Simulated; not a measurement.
Consider the energy change from cell B to cell A (H taken out, in a slab cell with 16 atoms a plane). Reaction: cell B + H (atom) → cell A + H2 (gas). Negative: the products are lower in energy.

Cell A: a slab of C (diamond, Fd-3m) cut along (100), 129 atoms, square cell of 10.10 Å (102.0 Å²), symmetry Pm within 0.02 Å, 8.0 Å thick under 16 Å of vacuum, in-plane vectors held at the crystal's; planes from bottom to top: H16 | C16 × 6 | CH15 | C, its two faces unlike (dipole correction applied); added, foreign or displaced atoms, above the top plane and below the bottom plane: 31 times H bound to 1 C at 1.10 Å; C2 bound through C to 1 C at 1.45 Å; spin state with PBE: net moment 0.7 μB a cell, k-point mesh 2×2×1.
```yaml
crystal:
  lattice:
    - [10.10195, 0.00000, 0.00000]
    - [0.00000, 10.10195, 0.00000]
    - [0.00000, 0.00000, 23.79389]
  atoms:
    - { symbol: C, position: [0.00005, 0.04313, 0.37497] }
    - { symbol: C, position: [0.00006, 0.20616, 0.37492] }
    - { symbol: C, position: [0.99999, 0.54335, 0.37484] }
    - { symbol: C, position: [0.00001, 0.70644, 0.37490] }
    - { symbol: C, position: [0.24995, 0.04313, 0.37497] }
    - { symbol: C, position: [0.24994, 0.20616, 0.37492] }
    - { symbol: C, position: [0.25001, 0.54335, 0.37484] }
    - { symbol: C, position: [0.24999, 0.70644, 0.37490] }
    - { symbol: C, position: [0.49992, 0.04319, 0.37490] }
    - { symbol: C, position: [0.49991, 0.20622, 0.37487] }
    - { symbol: C, position: [0.50002, 0.54336, 0.37483] }
    - { symbol: C, position: [0.50000, 0.70643, 0.37487] }
    - { symbol: C, position: [0.75008, 0.04319, 0.37490] }
    - { symbol: C, position: [0.75009, 0.20622, 0.37487] }
    - { symbol: C, position: [0.74998, 0.54336, 0.37483] }
    - { symbol: C, position: [0.75000, 0.70643, 0.37487] }
    - { symbol: C, position: [0.12500, 0.00759, 0.40938] }
    - { symbol: C, position: [0.12500, 0.24178, 0.40929] }
    - { symbol: C, position: [0.12500, 0.50774, 0.40919] }
    - { symbol: C, position: [0.12500, 0.74192, 0.40931] }
    - { symbol: C, position: [0.37493, 0.00764, 0.40935] }
    - { symbol: C, position: [0.37492, 0.24181, 0.40927] }
    - { symbol: C, position: [0.37504, 0.50774, 0.40919] }
    - { symbol: C, position: [0.37499, 0.74192, 0.40928] }
    - { symbol: C, position: [0.62500, 0.00766, 0.40925] }
    - { symbol: C, position: [0.62500, 0.24189, 0.40918] }
    - { symbol: C, position: [0.62500, 0.50777, 0.40921] }
    - { symbol: C, position: [0.62500, 0.74193, 0.40925] }
    - { symbol: C, position: [0.87507, 0.00764, 0.40935] }
    - { symbol: C, position: [0.87508, 0.24181, 0.40927] }
    - { symbol: C, position: [0.87496, 0.50774, 0.40919] }
    - { symbol: C, position: [0.87501, 0.74192, 0.40928] }
    - { symbol: C, position: [0.12500, 0.12469, 0.44939] }
    - { symbol: C, position: [0.12500, 0.37474, 0.44587] }
    - { symbol: C, position: [0.12500, 0.62474, 0.44925] }
    - { symbol: C, position: [0.12500, 0.87475, 0.44602] }
    - { symbol: C, position: [0.37492, 0.12473, 0.44934] }
    - { symbol: C, position: [0.37504, 0.37477, 0.44585] }
    - { symbol: C, position: [0.37501, 0.62477, 0.44925] }
    - { symbol: C, position: [0.37503, 0.87476, 0.44598] }
    - { symbol: C, position: [0.62500, 0.12489, 0.44919] }
    - { symbol: C, position: [0.62500, 0.37482, 0.44585] }
    - { symbol: C, position: [0.62500, 0.62482, 0.44925] }
    - { symbol: C, position: [0.62500, 0.87475, 0.44590] }
    - { symbol: C, position: [0.87508, 0.12473, 0.44934] }
    - { symbol: C, position: [0.87496, 0.37477, 0.44585] }
    - { symbol: C, position: [0.87499, 0.62477, 0.44925] }
    - { symbol: C, position: [0.87497, 0.87476, 0.44598] }
    - { symbol: C, position: [0.00034, 0.12477, 0.48383] }
    - { symbol: C, position: [0.99987, 0.37489, 0.48693] }
    - { symbol: C, position: [0.99997, 0.62476, 0.48362] }
    - { symbol: C, position: [0.00005, 0.87464, 0.48726] }
    - { symbol: C, position: [0.24966, 0.12477, 0.48383] }
    - { symbol: C, position: [0.25013, 0.37489, 0.48693] }
    - { symbol: C, position: [0.25003, 0.62476, 0.48362] }
    - { symbol: C, position: [0.24995, 0.87464, 0.48726] }
    - { symbol: C, position: [0.50008, 0.12484, 0.48360] }
    - { symbol: C, position: [0.50004, 0.37479, 0.48699] }
    - { symbol: C, position: [0.50000, 0.62481, 0.48364] }
    - { symbol: C, position: [0.50005, 0.87479, 0.48710] }
    - { symbol: C, position: [0.74992, 0.12484, 0.48360] }
    - { symbol: C, position: [0.74996, 0.37479, 0.48699] }
    - { symbol: C, position: [0.75000, 0.62481, 0.48364] }
    - { symbol: C, position: [0.74995, 0.87479, 0.48710] }
    - { symbol: C, position: [0.99923, 0.00778, 0.52380] }
    - { symbol: C, position: [0.99997, 0.24192, 0.52370] }
    - { symbol: C, position: [0.99998, 0.50762, 0.52357] }
    - { symbol: C, position: [0.00009, 0.74154, 0.52373] }
    - { symbol: C, position: [0.25077, 0.00778, 0.52380] }
    - { symbol: C, position: [0.25003, 0.24192, 0.52370] }
    - { symbol: C, position: [0.25002, 0.50762, 0.52357] }
    - { symbol: C, position: [0.24991, 0.74154, 0.52373] }
    - { symbol: C, position: [0.50012, 0.00788, 0.52359] }
    - { symbol: C, position: [0.50002, 0.24185, 0.52362] }
    - { symbol: C, position: [0.49999, 0.50774, 0.52362] }
    - { symbol: C, position: [0.49993, 0.74177, 0.52371] }
    - { symbol: C, position: [0.74988, 0.00788, 0.52359] }
    - { symbol: C, position: [0.74998, 0.24185, 0.52362] }
    - { symbol: C, position: [0.75001, 0.50774, 0.52362] }
    - { symbol: C, position: [0.75007, 0.74177, 0.52371] }
    - { symbol: C, position: [0.12500, 0.04237, 0.55973] }
    - { symbol: C, position: [0.12500, 0.20896, 0.55806] }
    - { symbol: C, position: [0.12500, 0.54297, 0.55798] }
    - { symbol: C, position: [0.12500, 0.70558, 0.55818] }
    - { symbol: C, position: [0.37560, 0.04339, 0.55809] }
    - { symbol: C, position: [0.37515, 0.20618, 0.55809] }
    - { symbol: C, position: [0.37498, 0.54320, 0.55805] }
    - { symbol: C, position: [0.37491, 0.70618, 0.55817] }
    - { symbol: C, position: [0.62500, 0.04335, 0.55805] }
    - { symbol: C, position: [0.62500, 0.20630, 0.55804] }
    - { symbol: C, position: [0.62500, 0.54328, 0.55805] }
    - { symbol: C, position: [0.62500, 0.70621, 0.55811] }
    - { symbol: C, position: [0.87440, 0.04339, 0.55809] }
    - { symbol: C, position: [0.87485, 0.20618, 0.55809] }
    - { symbol: C, position: [0.87502, 0.54320, 0.55805] }
    - { symbol: C, position: [0.87509, 0.70618, 0.55817] }
    - { symbol: H, position: [0.00008, 0.00126, 0.33229] }
    - { symbol: H, position: [0.00013, 0.24788, 0.33222] }
    - { symbol: H, position: [0.99999, 0.50170, 0.33212] }
    - { symbol: H, position: [0.00003, 0.74828, 0.33221] }
    - { symbol: H, position: [0.24992, 0.00126, 0.33229] }
    - { symbol: H, position: [0.24987, 0.24788, 0.33222] }
    - { symbol: H, position: [0.25001, 0.50170, 0.33212] }
    - { symbol: H, position: [0.24997, 0.74828, 0.33221] }
    - { symbol: H, position: [0.49972, 0.00135, 0.33222] }
    - { symbol: H, position: [0.49973, 0.24793, 0.33216] }
    - { symbol: H, position: [0.50005, 0.50167, 0.33212] }
    - { symbol: H, position: [0.49997, 0.74826, 0.33218] }
    - { symbol: H, position: [0.75028, 0.00135, 0.33222] }
    - { symbol: H, position: [0.75027, 0.24793, 0.33216] }
    - { symbol: H, position: [0.74995, 0.50167, 0.33212] }
    - { symbol: H, position: [0.75003, 0.74826, 0.33218] }
    - { symbol: H, position: [0.12500, 0.24904, 0.60088] }
    - { symbol: H, position: [0.12500, 0.50109, 0.60058] }
    - { symbol: H, position: [0.12500, 0.74795, 0.60066] }
    - { symbol: H, position: [0.37423, 0.00208, 0.60070] }
    - { symbol: H, position: [0.37493, 0.24733, 0.60082] }
    - { symbol: H, position: [0.37487, 0.50135, 0.60068] }
    - { symbol: H, position: [0.37422, 0.74809, 0.60075] }
    - { symbol: H, position: [0.62500, 0.00167, 0.60069] }
    - { symbol: H, position: [0.62500, 0.24791, 0.60070] }
    - { symbol: H, position: [0.62500, 0.50155, 0.60071] }
    - { symbol: H, position: [0.62500, 0.74782, 0.60077] }
    - { symbol: H, position: [0.87577, 0.00208, 0.60070] }
    - { symbol: H, position: [0.87507, 0.24733, 0.60082] }
    - { symbol: H, position: [0.87513, 0.50135, 0.60068] }
    - { symbol: H, position: [0.87578, 0.74809, 0.60075] }
    - { symbol: C, position: [0.12500, 0.99052, 0.61637] }
    - { symbol: C, position: [0.12500, 0.97561, 0.66862] }
```

Cell B: a slab of C (diamond, Fd-3m) cut along (100), 130 atoms, square cell of 10.10 Å (102.0 Å²), symmetry Pm within 0.02 Å, 9.0 Å thick under 16 Å of vacuum, in-plane vectors held at the crystal's; planes from bottom to top: H16 | C16 × 6 | CH15 | C | H; added, foreign or displaced atoms, above the top plane and below the bottom plane: 31 times H bound to 1 C at 1.10 Å; C2H bound through C to 1 C at 1.45 Å; spin state with PBE: run without spin, k-point mesh 2×2×1.
```xyz
130
Lattice="10.1020 0.0000 0.0000 0.0000 10.1020 0.0000 0.0000 0.0000 24.7630" Properties=species:S:1:pos:R:3 pbc="T T T"
C      0.0007     0.4310     8.9247
C      0.0009     2.0800     8.9224
C     -0.0001     5.4872     8.9189
C      0.0002     7.1372     8.9222
C      2.5248     0.4310     8.9247
C      2.5246     2.0800     8.9224
C      2.5256     5.4872     8.9189
C      2.5253     7.1372     8.9222
C      5.0500     0.4317     8.9226
C      5.0497     2.0808     8.9205
C      5.0512     5.4874     8.9187
C      5.0508     7.1372     8.9213
C      7.5775     0.4317     8.9226
C      7.5778     2.0808     8.9205
C      7.5763     5.4874     8.9187
C      7.5766     7.1372     8.9213
C      1.2627     0.0740     9.7420
C      1.2627     2.4393     9.7383
C      1.2627     5.1277     9.7340
C      1.2627     7.4932     9.7393
C      3.7874     0.0745     9.7405
C      3.7871     2.4396     9.7373
C      3.7887     5.1279     9.7339
C      3.7879     7.4935     9.7385
C      6.3137     0.0750     9.7376
C      6.3137     2.4410     9.7341
C      6.3137     5.1284     9.7345
C      6.3137     7.4937     9.7373
C      8.8400     0.0745     9.7405
C      8.8403     2.4396     9.7373
C      8.8387     5.1279     9.7339
C      8.8395     7.4935     9.7385
C      1.2627     1.2569    10.6930
C      1.2627     3.7841    10.6093
C      1.2627     6.3089    10.6885
C      1.2627     8.8349    10.6188
C      3.7875     1.2573    10.6915
C      3.7888     3.7843    10.6090
C      3.7885     6.3094    10.6880
C      3.7882     8.8351    10.6170
C      6.3137     1.2596    10.6871
C      6.3137     3.7847    10.6092
C      6.3137     6.3101    10.6881
C      6.3137     8.8350    10.6140
C      8.8399     1.2573    10.6915
C      8.8387     3.7843    10.6090
C      8.8389     6.3094    10.6880
C      8.8393     8.8351    10.6170
C      0.0027     1.2581    11.5129
C     -0.0018     3.7859    11.5778
C     -0.0007     6.3084    11.5058
C      0.0011     8.8325    11.5909
C      2.5228     1.2581    11.5129
C      2.5273     3.7859    11.5778
C      2.5262     6.3084    11.5058
C      2.5244     8.8325    11.5909
C      5.0521     1.2596    11.5060
C      5.0516     3.7847    11.5803
C      5.0511     6.3097    11.5064
C      5.0514     8.8351    11.5855
C      7.5753     1.2596    11.5060
C      7.5758     3.7847    11.5803
C      7.5763     6.3097    11.5064
C      7.5760     8.8351    11.5855
C     -0.0076     0.0770    12.4683
C     -0.0021     2.4465    12.4567
C     -0.0009     5.1245    12.4552
C      0.0006     7.4872    12.4619
C      2.5331     0.0770    12.4683
C      2.5276     2.4465    12.4567
C      2.5264     5.1245    12.4552
C      2.5249     7.4872    12.4619
C      5.0531     0.0781    12.4579
C      5.0519     2.4433    12.4567
C      5.0513     5.1262    12.4570
C      5.0508     7.4910    12.4605
C      7.5743     0.0781    12.4579
C      7.5755     2.4433    12.4567
C      7.5762     5.1262    12.4570
C      7.5767     7.4910    12.4605
C      1.2627     0.4415    13.3124
C      1.2627     2.1171    13.2690
C      1.2627     5.4788    13.2702
C      1.2627     7.1221    13.2773
C      3.7964     0.4377    13.2771
C      3.7907     2.0869    13.2745
C      3.7885     5.4821    13.2733
C      3.7882     7.1310    13.2769
C      6.3137     0.4361    13.2746
C      6.3137     2.0857    13.2736
C      6.3137     5.4832    13.2737
C      6.3137     7.1325    13.2757
C      8.8310     0.4377    13.2771
C      8.8368     2.0869    13.2745
C      8.8390     5.4821    13.2733
C      8.8393     7.1310    13.2769
H      0.0015     0.0078     7.9094
H      0.0021     2.5003     7.9058
H     -0.0002     5.0683     7.9017
H      0.0003     7.5601     7.9066
H      2.5239     0.0078     7.9094
H      2.5233     2.5003     7.9058
H      2.5257     5.0683     7.9017
H      2.5252     7.5601     7.9066
H      5.0478     0.0090     7.9071
H      5.0467     2.5009     7.9038
H      5.0516     5.0678     7.9017
H      5.0500     7.5598     7.9056
H      7.5796     0.0090     7.9071
H      7.5808     2.5009     7.9038
H      7.5759     5.0678     7.9017
H      7.5774     7.5598     7.9056
H      1.2627     2.5315    14.2860
H      1.2627     5.0546    14.2850
H      1.2627     7.5396    14.2903
H      3.7984     0.0198    14.2919
H      3.7905     2.5072    14.2905
H      3.7879     5.0588    14.2884
H      3.7854     7.5517    14.2926
H      6.3137     0.0152    14.2905
H      6.3137     2.5075    14.2893
H      6.3137     5.0607    14.2892
H      6.3137     7.5524    14.2923
H      8.8290     0.0198    14.2919
H      8.8369     2.5072    14.2905
H      8.8395     5.0588    14.2884
H      8.8421     7.5517    14.2926
C      1.2627    10.0853    14.6879
C      1.2627     9.7781    15.8623
H      1.2627     9.4883    16.8920
```

Reference: an isolated H2 molecule (singlet) in a box of 11 × 11 × 13 Å.

Reference: an isolated H atom (doublet) in a box of 11 × 11 × 12 Å.

All numbers come from an electronic-structure code, plane waves with PAW, the program's default PAW set, cutoff 420 eV. The structures are at rest with PBE, within the held lattices. Neutral cells; Fermi-Dirac smearing of at most 0.05 eV in the solids, energies taken to zero width. Larger cells are relaxed from a start prepared with the learned potential CHGNet till forces fall under 0.03 eV/Å, which some starts already meet. A dispersion term (D3(BJ), or D4 for r2SCAN) was computed beside these levels and is taken off wherever the name lacks it. Space groups of crystals are read within 0.01 Å. Static lattices, no vibrational contributions. No structure search was made; lower ones may exist. No search over spin orders was made beyond those shown. No correction for cell size. Cell B has symmetry Pm within 0.02 Å and got no random move, so less symmetric positions, which may lie lower, weren't tried.

Q: Predict the value from PBE.

A: 1.03 eV, for cell B + H (atom) → cell A + H2 (gas).
